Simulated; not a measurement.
A structure of ZnS 3C slid on a shuffle plane off equilibrium:

```xyz
12
Lattice="3.8492 0.0000 0.0000 -1.9246 3.3335 0.0000 0.0000 0.8889 18.8572" Properties=species:S:1:pos:R:3 pbc="T T T"
Zn     0.0000     0.0000     0.0000
S      0.0000     0.0000     2.3571
Zn     0.0000     2.2223     3.1429
S      0.0000     2.2223     5.5000
Zn     0.0000     4.4447     6.2857
S      0.0000     4.4447     8.6429
Zn     0.0000     0.0000     9.4286
S      0.0000     0.0000    11.7857
Zn     0.0000     2.2223    12.5715
S      0.0000     2.2223    14.9286
Zn     0.0000     4.4447    15.7143
S      0.0000     5.3336    18.0715
```

These are PBE (plane waves to 420 eV, PAW) values and carry that method's errors. Spin–orbit coupling is left out. Its k-point mesh 9×9×2, Fermi–Dirac width 0.01 eV.

### Question
What forces act on the atoms (eV/Å, in the order given)?

### Answer
| atom | Fx | Fy | Fz |
|---|---|---|---|
| Zn1 | 0.000 | 0.159 | 0.050 |
| S2 | 0.000 | -0.058 | 0.056 |
| Zn3 | 0.000 | 0.013 | -0.047 |
| S4 | 0.000 | -0.005 | 0.044 |
| Zn5 | 0.000 | 0.001 | -0.044 |
| S6 | 0.000 | 0.001 | 0.044 |
| Zn7 | 0.000 | 0.002 | -0.044 |
| S8 | 0.000 | 0.014 | 0.040 |
| Zn9 | 0.000 | 0.012 | -0.044 |
| S10 | 0.000 | 0.138 | 0.060 |
| Zn11 | 0.000 | 0.333 | 0.266 |
| S12 | 0.000 | -0.610 | -0.380 |
